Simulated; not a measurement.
Start from InAgTe2 in the chalcopyrite structure (space group I-42d, No. 122; a = 6.4319 Å, c = 12.7658 Å). Axes: x, y, z lie along a, b, c of the conventional cell.

Structures relaxed with PBEsol (PAW; 420 eV plane waves; scalar-relativistic without spin-orbit coupling).

Base:

Simulated powder pattern, Cu Kα, λ = 1.54184 Å (kinematic, ideal powder, no thermal factors, no anomalous dispersion; the 10 strongest lines at most, above 2 %, up to 2θ = 90°):

| 2θ (°) | I/Imax (%) | hkl |
|---|---|---|
| 24.03 | 100 | (112) |
| 39.63 | 26 | (220) |
| 39.79 | 52 | (204) |
| 46.88 | 32 | (312) |
| 47.16 | 16 | (116) |
| 57.30 | 8.7 | (400) |
| 63.25 | 13 | (316) |
| 72.02 | 17 | (424) |
| 72.34 | 8.6 | (228) |
| 77.07 | 7.1 | (512) |

One thing is altered: tensile biaxial strain of 3.00 % in the plane normal to [001], as in epitaxy on a mismatched substrate; the out-of-plane cell vector and the atoms relax.

Task: How do the reflections move or split?

Result: 
Simulated powder pattern, Cu Kα, λ = 1.54184 Å (kinematic, ideal powder, no thermal factors, no anomalous dispersion; the 10 strongest lines at most, above 2 %, up to 2θ = 90°):

```
2θ (°)  I/Imax (%)    hkl
------  ----------  -----
23.93          100  (112)
38.43           29  (220)
40.14           50  (204)
45.78           34  (312)
48.73           14  (116)
55.48          9.5  (400)
63.71           12  (316)
70.66           18  (424)
74.07          7.9  (228)
74.69          7.7  (512)
```

The indices refer to the base's conventional cell; one index is shown for lines that coincide.

No phonon test of stability was made. The final runs are not spin-polarised.
